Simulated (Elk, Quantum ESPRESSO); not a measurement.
# One structure in several programs: TbAlCo₄ (Cmmm, 6 atoms in the cell)

Self-consistent single point, at a second geometry (lattice scaled by 0.98). First geometry:

```
TbAlCo4
1.0
    2.45201     4.29828     0.00000
   -2.45201     4.29828     0.00000
    0.00000     0.00000     4.01030
Tb Al Co
1 1 4
Cartesian
  0.00000   0.00000   0.00000
 -2.45201   0.00000  -2.00515
 -2.45201  -1.45454   0.00000
 -2.45201   1.45454   0.00000
 -1.22601  -2.14914  -2.00515
 -1.22601   2.14914  -2.00515
```
Moments meant for the start (each program seeds them in its own way; μB, in the order of the atoms Tb Al Co Co Co Co): 6.0 0.0 3.0 3.0 3.0 3.0.

Shared settings, as Quantum ESPRESSO writes them: occupations = smearing; smearing = fd; degauss = 0.0073499 Ry; nspin = 2; K_POINTS = automatic 4 4 5 0 0 0. Potentials and cutoffs stand in the table.

```json
[
 {"code": "Quantum ESPRESSO", "model": "PBEsol, SSSP 1.1.2 efficiency (PBE) pseudopotentials", "ΔF from the first geometry (meV/atom)": "-8.3", "size of the net moment (μB/atom)": "1.66", "cutoff": "50 Ry"},
 {"code": "Elk", "model": "PBEsol, all-electron FP-LAPW, Elk's shipped species files, default APW+lo basis", "ΔF from the first geometry (meV/atom)": "-15.5", "size of the net moment (μB/atom)": "0.45", "cutoff": "rgkmax 7"}
]
```

The two programs ended in different magnetic states, each at both geometries: in Quantum ESPRESSO the Tb moment is parallel to the Co moments, in Elk antiparallel (ferrimagnetic), as is usual for heavy rare earths with cobalt. So the rows don't compare the programs on one state, and ΔF may part for that reason too.

On Quantum ESPRESSO's run: spin-orbit coupling is off. The magnetic order is the one reached from the typed start; others were not searched systematically. With U or open f shells several self-consistent states can exist. The f electrons are in the valence without U or exact exchange, which can misplace them near the Fermi level. Spin-orbit terms, which matter for f shells, are left out.

The spread over the programs that give each value: ΔF from the first geometry within 7.2 meV/atom; size of the net moment within 1.21 μB/atom.

Elk treats all electrons, but the usual bases taken here (sphere radii, linearisation, local orbitals, empty states) were not tested for convergence, so the values are no reference for the others.

The starting cell comes from a database of computed structures (which also holds hypothetical and non-ambient phases and stackings), without a prior relaxation at this level. For this run, on top of that: lattice scaled by 0.98.

Left out of this page: unnamed code (with a known weakness of the program).
